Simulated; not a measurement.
# Effect of 2 layers on GaSe

The parent structure is GaSe in the beta-GaS type structure (space group P6_3/mmc, No. 194; a = 3.753 Å, c = 16.118 Å; layered, stacked along the Cartesian z axis).

Modification: a free-standing slab of 2 layers (8 atoms, 4 a layer) is cut normal to the stacking axis, with 15 Å of vacuum and the in-plane cell relaxed.

All numbers come from r2SCAN+rVV10 (plane waves to 500 eV, PAW, no spin-orbit coupling), earlier PAW set. Γ-centred 10×10×1 mesh, Fermi–Dirac width 0.05 eV, for the changed cell.

The band gap rises by 0.62 eV to 2.09 eV and the gap character comes out as indirect, Γ–M (12 % along) → Γ. The smallest direct gap goes up by 0.65 eV to 2.12 eV and the electron mass (in plane) comes out as 0.15 mₑ (at Γ). The excess energy per area of both faces (slab less bulk energy over the cell's area: twice a surface energy) is 0.25 J/m² and the in-plane lattice parameter a stays essentially unchanged (3.753 Å against 3.751 Å).

Slab and bulk use different k-meshes, which limits the precision of the excess energy. Effective masses come from finite differences of ±0.01 Å⁻¹. No phonon test of stability was made. k-point labels follow each cell's own Brillouin zone.

The program is a first-principles code.
